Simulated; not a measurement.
Starting structure for the (321) surface of fcc Ir in its 1x1 cell, outermost plane spacing 0.52 Å in the ideal cut.

```yaml
crystal:
  lattice:
    - [4.74097, 0.00000, 0.00000]
    - [-1.58032, 5.91302, 0.00000]
    - [0.00000, 0.00000, 26.50000]
  atoms:
    - { symbol: Ir, position: [0.42857, 0.78571, 0.30480] }
    - { symbol: Ir, position: [0.85714, 0.57143, 0.32432] }
    - { symbol: Ir, position: [0.28571, 0.35714, 0.34384] }
    - { symbol: Ir, position: [0.71429, 0.14286, 0.36336] }
    - { symbol: Ir, position: [0.14286, 0.92857, 0.38288] }
    - { symbol: Ir, position: [0.57143, 0.71429, 0.40240] }
    - { symbol: Ir, position: [0.00000, 0.50000, 0.42192] }
    - { symbol: Ir, position: [0.42857, 0.28571, 0.44144] }
    - { symbol: Ir, position: [0.85714, 0.07143, 0.46096] }
    - { symbol: Ir, position: [0.28571, 0.85714, 0.48048] }
    - { symbol: Ir, position: [0.71429, 0.64286, 0.50000] }
    - { symbol: Ir, position: [0.14286, 0.42857, 0.51952] }
    - { symbol: Ir, position: [0.57143, 0.21429, 0.53904] }
    - { symbol: Ir, position: [0.00000, 0.00000, 0.55856] }
    - { symbol: Ir, position: [0.42857, 0.78571, 0.57808] }
    - { symbol: Ir, position: [0.85714, 0.57143, 0.59760] }
    - { symbol: Ir, position: [0.28571, 0.35714, 0.61712] }
    - { symbol: Ir, position: [0.71429, 0.14286, 0.63664] }
    - { symbol: Ir, position: [0.14286, 0.92857, 0.65616] }
    - { symbol: Ir, position: [0.57143, 0.71429, 0.67568] }
    - { symbol: Ir, position: [0.00000, 0.50000, 0.69520] }
```

The numbers are results of PBE (plane waves to 420 eV, PAW), not measurements.

Model: 21-atom slab, 10.3 Å thick at the start (thin: gaps and levels are the slab's own), 8x7x1 mesh, Fermi-Dirac 0.1 eV, dipole correction, all atoms relaxed; start symmetry kept, larger cells not searched; no spin, no spin-orbit, no U.

Q: Which atoms move most when this structure relaxes, how far, and what energy is gained?

A: the energy falls by 0.61 eV. Moves over a fifth of the largest (Å, atoms counted from 1):

```tsv
atom	Δx	Δy	Δz
Ir1	-0.02	-0.10	0.18
Ir21	0.02	0.10	-0.18
Ir2	0.00	-0.01	0.11
Ir20	0.00	0.01	-0.11
Ir5	-0.02	0.04	-0.06
Ir17	0.02	-0.04	0.06
Ir3	-0.01	0.01	0.06
Ir19	0.01	-0.01	-0.06
Ir7	0.01	-0.02	0.04
Ir15	-0.01	0.02	-0.04
```

Path of the relaxation:

```json
[
 {"step": "1", "E − E_final (eV)": "0.606", "largest force component (eV/Å)": "1.857"},
 {"step": "2", "E − E_final (eV)": "0.077", "largest force component (eV/Å)": "0.589"},
 {"step": "3", "E − E_final (eV)": "0.014", "largest force component (eV/Å)": "0.190"},
 {"step": "5", "E − E_final (eV)": "0.000", "largest force component (eV/Å)": "0.034"},
 {"step": "6", "E − E_final (eV)": "0.000", "largest force component (eV/Å)": "0.014"}
]
```
